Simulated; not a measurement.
## A computed series for CdTe: response to strain

Start from CdTe in the rock salt structure (space group Fm-3m, No. 225; a = 6.0237 Å; a model cell; relaxed with 0.1 eV smearing). Axes: x, y, z lie along the cube axes.

Strains are applied to the cell and any free atomic positions relax; under biaxial strain the out-of-plane vector relaxes too; under stress the whole cell relaxes.

Level of theory: PBE-D3(BJ), scalar-relativistic without spin-orbit coupling.

Candidates:
(a) isotropic strain +0.82 %
(b) uniaxial strain ε_yy = +1.41 %
(c) uniaxial stress, 0.5 GPa tension along x
(d) biaxial strain +4.42 %, plane normal [001], relaxed out of plane
(e) isotropic strain +3.04 %

Notes on the quantities. energy relative to the base: free energy F.

Problem. Order them by energy relative to the base, lowest first.

Solution. (c) uniaxial stress, 0.5 GPa tension along x (+0.2 meV/atom), (b) uniaxial strain ε_yy = +1.41 % (+1.6 meV/atom), (a) isotropic strain +0.82 % (+2.7 meV/atom), (d) biaxial strain +4.42 %, plane normal [001], relaxed out of plane (+32 meV/atom), (e) isotropic strain +3.04 % (+34 meV/atom)

Stability under load was not tested beyond the relaxation. The base started in Pnma and relaxed to Fm-3m at this level. All final runs are without spin polarisation. This is not the structure that CdTe has at room temperature and ambient pressure.
